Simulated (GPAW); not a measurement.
Worked example: self-consistent single point of MnS (Fm-3m, 2 atoms in the cell) in GPAW.

Computed with PBE+U, GPAW PAW datasets PBE (gpaw-data 1.0.1) (plane waves; GPAW 25.7.0).

```
CELL_PARAMETERS angstrom
      0.00000     2.48025     2.48025
      2.48025     0.00000     2.48025
      2.48025     2.48025     0.00000
ATOMIC_POSITIONS crystal
  S  0.00000 0.00000 0.00000
  Mn 0.50000 0.50000 0.50000
```
Moments meant for the start (each program seeds them in its own way; μB, in the order of the atoms S Mn): 0.0 4.0.

Reference input (self-consistent single point, DFT PBE, plane waves, GPAW PAW datasets PBE (gpaw-data 1.0.1)): spinpol = true; mode = pw; ecut = 800 eV; xc = PBE; kpts = 9 9 9; mesh shift (steps) = 0 0 0; occupations.name = methfessel-paxton; occupations.width = 0.2 eV; occupations.order = 0; nbands = -10; convergence.density = 1e-05 e/electron; convergence.energy = 1e-05 eV/electron. This run's input differs from it in these lines:

```diff
@@ -17,2 +17,3 @@
             xc='PBE',
+            setups={'Mn': ':d,7.0'},
             kpts=(9, 9, 9),
```

Output (repeated stretches shortened):

```
     iter     time        total  log10-change:  magmom
                         energy   eigst   dens
iter:   1 --:--:--   -13.314534                   +4.0039
iter:   2 --:--:--   -13.846385   -1.14  -1.28    +4.6977
iter:   3 --:--:--   -13.749076   -1.85  -1.29    +4.9720
iter:   4 --:--:--   -13.712345   -3.43  -1.93    +4.9333
iter:   5 --:--:--   -13.829334   -2.37  -1.83    +4.9631
   [... 2 lines left out ...]
iter:   8 --:--:--   -13.740947   -4.84  -3.00    +4.9930
iter:   9 --:--:--   -13.742632   -3.66  -3.37    +4.9960
iter:  10 --:--:--   -13.743190   -4.71  -3.41    +4.9983
   [... lines left out ...]
iter:  15 --:--:--   -13.743017c  -5.88  -4.07    +4.9996
iter:  16 --:--:--   -13.742995c  -6.82  -3.73    +4.9996
iter:  17 --:--:--   -13.743000c  -7.21  -3.88    +4.9996
iter:  18 --:--:--   -13.742991c  -6.58  -3.96    +4.9996
iter:  19 --:--:--   -13.742991c  -8.10c -4.43    +4.9996
iter:  20 --:--:--   -13.742991c  -7.86c -4.44    +4.9996
iter:  21 --:--:--   -13.742991c  -9.36c -4.53    +4.9996
iter:  22 --:--:--   -13.742991c  -7.94c -4.54    +4.9996
iter:  23 --:--:--   -13.742991c  -8.74c -4.84    +4.9996
iter:  24 --:--:--   -13.742991c -10.02c -5.00    +4.9996
iter:  25 --:--:--   -13.742991c  -9.87c -5.06c   +4.9996
Converged after 25 iterations.

Dipole moment: (0.000000, 0.000000, 0.000000) |e|*Ang

Total magnetic moment: (0.000000, 0.000000, 4.999609)
Local magnetic moments:
   0 S  ( 0.000000,  0.000000,  0.080876)
   1 Mn ( 0.000000,  0.000000,  4.563053)

Energy contributions relative to reference atoms: (reference = -42371.707970)

Kinetic:        +47.499731
Potential:      -38.527324
External:        +0.000000
XC:             -22.826061
Entropy (-ST):   -0.000150
Local:           +0.110737
SIC:             +0.000000
--------------------------
Free energy:    -13.743066
Extrapolated:   -13.742991

Spin contamination: 0.000190 electrons
Showing only first 2 kpts
                      Up                     Down
 Kpt  Band  Eigenvalues  Occupancy  Eigenvalues  Occupancy
  0     8      2.06426    1.00000     11.60013    0.00000
   [... lines left out ...]
Fermi level: 8.99217
Gap: 0.663 eV
   [... lines left out ...]
Direct/indirect transitions are different
Direct gap: 3.253 eV
Transition at: (s=0, k=34, n=12, [0.44, 0.44, 0.44])
Energy (eV): -13.742991

Forces in eV/Ang:
  0 S     0.00000   -0.00000   -0.00000
  1 Mn    0.00000   -0.00000   -0.00000

Stress tensor:
    -0.177710     0.000000    -0.000000
     0.000000    -0.177710    -0.000000
    -0.000000    -0.000000    -0.177710
Stress (GPa, Voigt): [-28.4723 -28.4723 -28.4723  -0.      -0.       0.    ]
```

The run converged in 25 iterations. GPAW prints stress with tension positive. Against the reference run the pressure goes from 4.44 to 28.47 GPa and the size of the net moment goes from 2.05 to 2.50 μB/atom.

The starting cell was generated: these elements placed on a structure prototype, without a prior relaxation; it need not be a known phase or ordering of this composition. Its lattice was rescaled by a random factor within 2.5 % of one. With one magnetic atom in the cell only a parallel order is possible. With U or open f shells several self-consistent states can exist. With a pressure of about 28 GPa the cell is away from its equilibrium volume at this level. The gap of 0.663 eV is that of the parallel order on this k-mesh; the reference run without U has no gap.

Cost on one core of a shared machine: roughly 70 s.
